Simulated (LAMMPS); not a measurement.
Molecular dynamics of a symmetric tilt boundary about [001] in Al (fcc), boundary plane (310).

Computed with classical MD, pair style eam/fs, file Al_mm.eam.fs (LAMMPS).

Σ5, energy 0.49 J/m² at 0 K; heated in steps, 60 ps sampled at each, free outer surfaces; steps at which the grains lost their order are left out.

| T (K) | disordered width (Å) | disordered share in the grains |
|---|---|---|
| 466 | 1.3 | 0.00 |
| 653 | 1.9 | 0.00 |
| 746 | 3.1 | 0.00 |
| 840 | … | 0.00 |
| 905 | … | 0.00 |

Fill in the missing entries.


- 905, disordered width (Å): 7.2
- 840, disordered width (Å): 4.4
